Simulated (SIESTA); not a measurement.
**Input and output of a self-consistent single point for WSi2 (I4mm, 3 atoms in the cell) (SIESTA)**

Computed with GGA PBE, numerical atomic orbitals DZP, PseudoDojo PBE standard norm-conserving potentials (rewritten from UPF to PSML) (SIESTA 5.4.2).

Input as run:

```
# files in the folder: Si.psml W.psml (PseudoDojo PBE standard)
SystemName  WSi2
SystemLabel siesta

NumberOfAtoms                3
NumberOfSpecies              2
%block ChemicalSpeciesLabel
  1 14 Si
  2 74 W
%endblock ChemicalSpeciesLabel
LatticeConstant              4.511827 Ang
%block LatticeVectors
    -0.354664529    0.354664529    0.865116282
     0.354664529   -0.354664529    0.865116282
     0.354664529    0.354664529   -0.865116282
%endblock LatticeVectors
AtomicCoordinatesFormat      Ang
%block AtomicCoordinatesAndAtomicSpecies
     0.000000000   -0.000000000    5.241329847  1
     0.000000000   -0.000000000    2.615180850  1
     0.000000000    0.000000000    0.000000000  2
%endblock AtomicCoordinatesAndAtomicSpecies

XC.functional                GGA
XC.authors                   PBE
PAO.BasisSize                DZP
PAO.EnergyShift              0.01 Ry
MeshCutoff                   300 Ry
%block kgrid.MonkhorstPack
    7   0   0  0.0
    0   7   0  0.0
    0   0   7  0.0
%endblock kgrid.MonkhorstPack
OccupationFunction           MP
OccupationMPOrder            0
ElectronicTemperature        100.0 meV

MaxSCFIterations             150
SCF.Mixer.Method             Pulay
SCF.Mixer.Weight             0.25
SCF.Mixer.History            8
SCF.DM.Tolerance             1.0E-04
Diag.ParallelOverK           true
WriteForces                  true
```

Output, abridged:

```
reinit: Reading from file input.fdf

reinit: System Name: WSi2
reinit: System Label: siesta

coor:   Atomic-coordinates input format  =     Cartesian coordinates
coor:                                          (in Angstroms)

siesta: Atomic coordinates (Bohr) and species
siesta:      0.00000  -0.00000   9.90468  1        1
siesta:      0.00000  -0.00000   4.94198  1        2
siesta:      0.00000   0.00000   0.00000  2        3

siesta: System type = bulk

initatomlists: Number of atoms, orbitals, and projectors:      3    45    68

siesta: ******************** Simulation parameters ****************************
redata: Spin configuration                          = none
redata: Time-Reversal Symmetry                      = T
redata: Number of Atomic Species                    =        2
redata: Mesh Cutoff                                 =   300.0000 Ry
redata: Net charge of the system                    =     0.0000 |e|
redata: Min. number of SCF Iter                     =        0
redata: Max. number of SCF Iter                     =      150
redata: SCF convergence failure will abort job
redata: SCF mix quantity                            = Hamiltonian
redata: Mix DM or H after convergence               =   F
redata: Recompute H after scf cycle                 =   F
redata: Mix DM in first SCF step                    =   T
redata: No kicks to SCF
redata: DM Mixing Weight for Kicks                  =     0.5000
redata: Require Harris convergence for SCF          =   F
redata: Harris energy tolerance for SCF             =     0.000100 eV
redata: Require DM convergence for SCF              =   T
redata: DM tolerance for SCF                        =     0.000100
redata: Require EDM convergence for SCF             =   F
redata: EDM tolerance for SCF                       =     0.001000 eV
redata: Require H convergence for SCF               =   T
redata: Hamiltonian tolerance for SCF               =     0.001000 eV
redata: Require (free) Energy convergence for SCF   =   F
redata: (free) Energy tolerance for SCF             =     0.000100 eV
redata: Using DFT-D3 dispersion                     =   F
redata: Using Saved Data (generic)                  =   F
redata: Method of Calculation                       = Diagonalization
redata: Electronic Temperature                      =  1160.4518 K
redata: Number of TDED substeps                     =        3
redata: Dynamics option                             = Single-point calculation
redata: Save all siesta data in one NC              =   F
redata: ***********************************************************************

%block SCF.Mixers
  Pulay
%endblock SCF.Mixers

%block SCF.Mixer.Pulay
  # Mixing method
  method pulay
  variant stable

  # Mixing options
  weight 0.2500
  weight.linear 0.2500
  history 8
%endblock SCF.Mixer.Pulay

DM_history_depth set to one: no extrapolation allowed by default for geometry relaxation
Size of DM history Fstack: 1
Total number of electrons:    22.000000
Total ionic charge:    22.000000

* ProcessorY, Blocksize:    1  46

* Orbital distribution balance (max,min):    45    45

 Kpoints in:          196 . Kpoints trimmed:          172

siesta: k-grid: Number of k-points = 172
siesta: k-points from Monkhorst-Pack grid
siesta: k-cutoff (effective) =    11.201 Ang
siesta: k-point supercell and displacements
siesta: k-grid:     7     0     0      0.000
siesta: k-grid:     0     7     0      0.000
siesta: k-grid:     0     0     7      0.000

diag: Algorithm                                     = D&C
diag: Parallel over k                               =   F
diag: Use parallel 2D distribution                  =   F
diag: Parallel block-size                           = 46
diag: Parallel distribution                         =     1 x     1
diag: Used triangular part                          = Lower
diag: Absolute tolerance                            =  0.100E-15
diag: Orthogonalization factor                      =  0.100E-05
diag: Memory factor                                 =  1.0000

superc: Internal auxiliary supercell:     7 x     7 x     9  =     441
superc: Number of atoms, orbitals, and projectors:   1323  19845  29988

                        Single-point calculation

superc: Internal auxiliary supercell:     7 x     7 x     9  =     441
superc: Number of atoms, orbitals, and projectors:   1323  19845  29988

outcell: Unit cell vectors (Ang):
       -1.600185    1.600185    3.903255
        1.600185   -1.600185    3.903255
        1.600185    1.600185   -3.903255

outcell: Cell vector modules (Ang)   :    4.511827    4.511827    4.511827
outcell: Cell angles (23,13,12) (deg):    138.4542    138.4542     60.2080
outcell: Cell volume (Ang**3)        :     39.9786
new_DM -- step:     1
Initializing Density Matrix...

Attempting to read DM from file... Failed...
DM filled with atomic data:

InitMesh: MESH = 40 x 40 x 32 = 51200
InitMesh: Mesh cutoff (required, used) =   300.000   324.786 Ry

stepf: Methfessel-Paxton step function
       Using Hermite-Gauss polynomials of order  0

        iscf     Eharris(eV)        E_KS(eV)     FreeEng(eV)     dDmax    Ef(eV) dHmax(eV)
   scf:    1    -2268.353489    -2290.727946    -2290.733713  1.766741 -3.108277 10.794712
   scf:    2    -2295.447700    -2294.112953    -2294.114534  0.198722 -3.802966  1.951373
   scf:    3    -2294.219504    -2294.177727    -2294.179300  0.041687 -3.891924  0.713983
   scf:    4    -2294.214204    -2294.198469    -2294.200049  0.063854 -3.960370  0.192962
   scf:    5    -2294.200752    -2294.199847    -2294.201425  0.021386 -3.985601  0.065051
   scf:    6    -2294.199867    -2294.199951    -2294.201530  0.001751 -3.980303  0.030162
   scf:    7    -2294.199989    -2294.199973    -2294.201553  0.000376 -3.981703  0.010933
   scf:    8    -2294.199979    -2294.199977    -2294.201556  0.000299 -3.982865  0.001580
   scf:    9    -2294.199977    -2294.199977    -2294.201556  0.000035 -3.982962  0.000348

SCF Convergence by DM+H criterion
max |DM_out - DM_in|         :     0.0000345973
max |H_out - H_in|      (eV) :     0.0003481520
SCF cycle converged after 9 iterations

Using DM_out to compute the final energy and forces

siesta: E_KS(eV) =            -2294.2000

siesta: E_KS - E_eggbox =     -2294.2000

siesta: Atomic forces (eV/Ang):
     1    0.000771    0.000771   -0.600228
     2   -0.000665   -0.000665    0.211097
     3   -0.000002   -0.000002    0.390359
   Tot    0.000104    0.000104    0.001228
   Max    0.600228
   Res    0.248823    sqrt( Sum f_i^2 / 3N )
   Max    0.600228    constrained

Stress tensor Voigt[x,y,z,yz,xz,xy] (kbar):      -75.42      -75.42      -86.21        0.19        0.19        0.02
(Free)E + p*V (eV/cell)    -2292.2298
Target enthalpy (eV/cell)    -2294.2016

siesta: Program's energy decomposition (eV):
siesta: Ebs     =      -536.853359
siesta: Eions   =      4126.022907
siesta: Ena     =      1306.254716
siesta: Ekin    =       647.541682
siesta: Enl     =       370.916253
siesta: Eso     =         0.000000
siesta: Edftu   =         0.000000
siesta: DEna    =        46.564665
siesta: DUscf   =         0.970284
siesta: DUext   =         0.000000
siesta: Ex      =      -497.938974
siesta: Ec      =       -42.485696
siesta: Exc     =      -540.424670
siesta: Eharris =     -2294.199977
siesta: Etot    =     -2294.199977
siesta: FreeEng =     -2294.201556

siesta: Atomic forces (eV/Ang):
siesta:      1    0.000771    0.000771   -0.600228
siesta:      2   -0.000665   -0.000665    0.211097
siesta:      3   -0.000002   -0.000002    0.390359
siesta: ----------------------------------------
siesta:    Tot    0.000104    0.000104    0.001228

siesta: Stress tensor (static) (eV/Ang**3):
siesta:    -0.047075    0.000011    0.000116
siesta:     0.000011   -0.047075    0.000116
siesta:     0.000116    0.000116   -0.053809

siesta: Cell volume =         39.978575 Ang**3

siesta: Pressure (static):
siesta:                Solid            Molecule  Units
siesta:           0.00053716          0.00077300  Ry/Bohr**3
siesta:           0.04931946          0.07097400  eV/Ang**3
siesta:          79.01849204        113.71288598  kBar
```

The run converged in 9 iterations.

The starting cell has typed, rounded lattice constants, without a prior relaxation at this level. Its lattice was rescaled by up to half a per cent. One atom was moved a little off its site on purpose. Spin polarisation is off. Values carry the incompleteness of an atom-centred basis. With a pressure of about 8 GPa the cell is away from its equilibrium volume at this level.

Cost on one core of a shared machine: roughly 40 s.
